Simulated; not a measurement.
Ladder of methods for the band gap of rutile FeF2

Reference value: 3.4 eV (measured, temperature not stated, not corrected to a static lattice; as tabulated in Kim et al. (2020), doi:10.1038/s41597-020-00723-8).

```tsv
level (code)	value (eV)	cell (Å³/atom)
LDA	0.00	11.14
PBE	?	12.60
PBEsol	0.00	11.73
r²SCAN	1.09	12.07
```

**Question.** Fill in the missing entries.

**Answer.** 
- PBE, value (eV): 0.25 (indirect)

Differences against the reference: LDA -3.40 eV, PBE -3.15 eV, PBEsol -3.40 eV, r²SCAN -2.31 eV.

All these levels miss by at least 2.31 eV, so none is called best. No level tried lands within 1 eV. Even the nearest is off by 2.31 eV. No gap at all, against the measurement: LDA, PBEsol. All 4 levels lie below the reference.

Semilocal Kohn–Sham gaps run low as a rule, and all computed values are for a static lattice, while measured ones hold electron–phonon shifts unless said otherwise. A gap of zero means that the bands touch or overlap; how far they overlap is not shown. Spin-polarised runs: LDA (parallel moments), PBE (parallel moments), PBEsol (parallel moments), r²SCAN (parallel moments). This ferromagnetic order was assumed at all four levels. Real FeF2 is antiferromagnetic at low temperature, with the moments of the two Fe atoms in the cell opposed, so these gaps are not those of its magnetic ground state. LDA, PBE, PBEsol, r²SCAN: the relaxation could not lower the start's symmetry, so the cell can be a saddle point above a distorted one. r²SCAN: the gap is read on the k mesh or supercell of the run alone and can be too large. Each level is taken at its own relaxed cell, and these differ in shape: c is only 2.74 Å in LDA and 2.81 Å in PBEsol, against 3.38 Å in PBE and 3.34 Å in r²SCAN. The zero gaps of LDA and PBEsol thus belong to a ferromagnetic cell collapsed along c, and don't show what these functionals give for the antiferromagnet. Cutoffs and k meshes differ between the levels. The program's density-functional and Hartree–Fock values are scalar-relativistic unless marked +SOC, with PAW data made under PBE.

Differences are worked out from the printed values.
